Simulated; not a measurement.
Starting geometry of a relaxation of a model of amorphous gallium oxide (Ga$_{24}$O$_{35}$), as a machine-learned potential (CHGNet) left it. It is a model cell: composition and starting density were chosen by hand, and all elements were melted together. Formal charges leave 2 electrons over.

```
Ga24O35
1.0
    9.21649     0.00000     0.00000
    0.00000     9.21649     0.00000
    0.00000     0.00000     9.21649
Ga O
24 35
Direct
  0.31252   0.34019   0.17605
  0.32116   0.86767   0.81933
  0.14931   0.52864   0.74223
  0.48495   0.67448   0.05041
  0.13351   0.08663   0.60660
  0.38862   0.37954   0.53203
  0.78373   0.62114   0.24457
  0.13245   0.75669   0.54388
  0.67014   0.52211   0.56365
  0.84388   0.25565   0.72487
  0.85453   0.99723   0.96599
  0.05834   0.38320   0.42918
  0.67838   0.91348   0.26173
  0.52796   0.12177   0.66882
  0.33374   0.01881   0.37123
  0.18401   0.08998   0.01258
  0.97390   0.36956   0.04062
  0.97546   0.98413   0.29024
  0.76045   0.28098   0.30339
  0.80968   0.88198   0.66240
  0.46566   0.42179   0.87236
  0.49034   0.78684   0.52659
  0.80747   0.59550   0.87961
  0.54694   0.14900   0.05952
  0.60680   0.71454   0.20581
  0.31643   0.41543   0.72921
  0.16142   0.28803   0.04440
  0.01101   0.25461   0.59628
  0.77722   0.45205   0.72130
  0.19744   0.03499   0.81645
  0.52776   0.95011   0.39042
  0.76443   0.47909   0.38919
  0.07478   0.55475   0.54485
  0.86323   0.80853   0.28628
  0.73867   0.07797   0.68689
  0.00327   0.91104   0.59014
  0.01053   0.50484   0.87865
  0.88212   0.20819   0.92248
  0.35354   0.12186   0.15917
  0.84095   0.81547   0.85500
  0.47559   0.91652   0.69586
  0.96030   0.32786   0.25709
  0.47841   0.57513   0.52292
  0.58882   0.58959   0.89107
  0.21080   0.72232   0.73064
  0.33427   0.14363   0.55461
  0.60232   0.29045   0.18493
  0.25961   0.37966   0.36803
  0.80031   0.08082   0.33219
  0.69702   0.74136   0.57161
  0.13290   0.06461   0.38103
  0.02095   0.99210   0.08777
  0.83504   0.52820   0.07419
  0.36575   0.82379   0.00528
  0.51062   0.22110   0.86989
  0.67487   0.99240   0.06549
  0.57188   0.29882   0.55935
  0.29398   0.81817   0.44317
  0.38752   0.48467   0.05557
```

Computed with PBE, scalar-relativistic without spin-orbit coupling (plane waves to 420 eV, PAW). Sampling: the zone centre alone; Fermi-Dirac width 0.02 eV; no spin polarisation. The cell may change its volume and shape.

Bonds are counted up to Ga-Ga 2.68 Å, Ga-O 2.30 Å, O-O 1.58 Å. Two cations that share two anions don't count as bonded, nor two that share one unless they lie closer than Ga-Ga 2.61 Å.

Problem. What does the relaxation do?

Solution. The energy falls by 22 meV/atom in 15 steps, and the largest force component goes from 0.30 to 0.021 eV/Å. Self-consistency was reached. The volume changes by -3.3 %, to 756.9 Å³ (the energy change holds a step of up to some meV/atom where a fresh plane-wave basis is taken at the new cell). Stress components of up to 0.1 GPa stay. Mean coordination at one set of cut-offs (metal atoms count anions alone where O, N, F or Cl are present): Ga 4.38 to 4.46, O 3.00 to 3.06.

Problem. How do the atoms move (Å, apart from the cell's own change and a common shift)?

Solution. 
| atom | dx | dy | dz |
|---|---|---|---|
| Ga24 | -0.30 | -0.56 | -0.12 |
| O28 | 0.22 | 0.10 | 0.57 |
| O54 | 0.49 | 0.33 | -0.15 |
| Ga12 | 0.27 | -0.30 | -0.40 |
| O51 | -0.15 | 0.46 | 0.00 |
| Ga1 | 0.43 | 0.01 | -0.01 |
| O47 | -0.36 | -0.20 | -0.07 |
| Ga3 | -0.17 | -0.35 | -0.14 |
| Ga5 | 0.08 | 0.04 | 0.38 |
| O33 | 0.02 | -0.24 | -0.23 |
| O39 | -0.19 | -0.24 | 0.07 |
| Ga19 | -0.18 | 0.03 | -0.23 |
| Ga4 | 0.25 | 0.09 | -0.08 |
| O48 | 0.24 | 0.02 | -0.11 |
| O50 | -0.01 | 0.10 | -0.23 |
| O58 | -0.18 | 0.01 | -0.17 |
| Ga13 | -0.03 | 0.04 | 0.24 |
| O49 | -0.05 | 0.14 | 0.19 |
| O42 | -0.14 | 0.06 | -0.19 |
| O29 | 0.13 | 0.13 | -0.13 |
| O27 | 0.10 | 0.13 | 0.14 |
| O56 | 0.09 | -0.08 | 0.18 |
| O30 | 0.02 | -0.08 | 0.20 |
| Ga16 | -0.13 | 0.00 | 0.17 |
| O34 | 0.02 | 0.04 | 0.21 |
| O32 | -0.19 | -0.04 | -0.08 |
| Ga18 | -0.09 | 0.17 | 0.06 |
| O55 | -0.01 | -0.20 | 0.01 |
| Ga15 | -0.17 | 0.08 | 0.00 |
| O31 | -0.12 | 0.14 | 0.03 |
| Ga17 | 0.12 | 0.13 | 0.00 |
| O45 | -0.03 | -0.15 | -0.09 |
| Ga20 | 0.12 | 0.04 | -0.13 |
| O59 | 0.07 | 0.13 | -0.09 |
| Ga22 | -0.10 | 0.03 | -0.13 |
| Ga8 | -0.02 | -0.14 | -0.09 |
| O52 | -0.10 | -0.07 | 0.10 |
| O57 | -0.07 | 0.05 | 0.13 |
| Ga10 | 0.08 | 0.07 | 0.09 |
| O46 | -0.09 | -0.05 | 0.09 |
| O40 | 0.01 | 0.08 | -0.11 |
| O25 | -0.02 | -0.02 | 0.13 |
| O44 | 0.11 | -0.01 | -0.07 |
| O53 | 0.03 | 0.12 | -0.03 |
| O36 | 0.10 | 0.02 | -0.07 |
| Ga11 | -0.08 | 0.02 | 0.08 |
| O41 | -0.06 | -0.08 | -0.06 |
| Ga6 | -0.07 | -0.03 | 0.08 |
| Ga23 | 0.07 | 0.08 | -0.01 |
| Ga2 | 0.02 | -0.09 | -0.06 |
| O37 | 0.04 | 0.09 | 0.03 |
| O26 | -0.02 | -0.08 | 0.03 |
| Ga14 | 0.07 | -0.04 | 0.02 |
| Ga21 | -0.01 | -0.08 | 0.00 |
| O43 | -0.05 | 0.02 | 0.06 |
| O35 | 0.03 | 0.04 | -0.05 |
| O38 | 0.00 | 0.03 | 0.06 |
| Ga9 | -0.05 | 0.01 | -0.05 |
| Ga7 | 0.01 | 0.00 | 0.01 |
